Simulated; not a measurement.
Base system: InP in the zinc blende structure (space group F-43m, No. 216; a = 5.960 Å). Axes: x, y, z lie along the cube axes.

Computed with PBE, PAW, 420 eV (no spin-orbit coupling).

Strains are applied to the cell and any free atomic positions relax.

One change was made to it. Results:

```json
[
 {"quantity": "band gap", "base": "0.44 eV", "after": "0.27 eV"},
 {"quantity": "shortest interatomic distance", "base": "2.581 Å", "after": "2.602 Å"}
]
```

Which of these changes matches the shifts?
(A) uniaxial strain ε_zz = −1.50 %
(B) uniaxial strain ε_zz = +2.50 %
(C) uniaxial strain ε_zz = +0.50 %

B, uniaxial strain ε_zz = +2.50 %. For comparison, the band gap in the other runs: uniaxial strain ε_zz = −1.50 % gives 0.48 eV; uniaxial strain ε_zz = +0.50 % gives 0.41 eV.

Whether these cells are dynamically stable was not tested. The zero or small gap of InP under uniaxial strain ε_zz = +2.50 % can change with the level of theory.
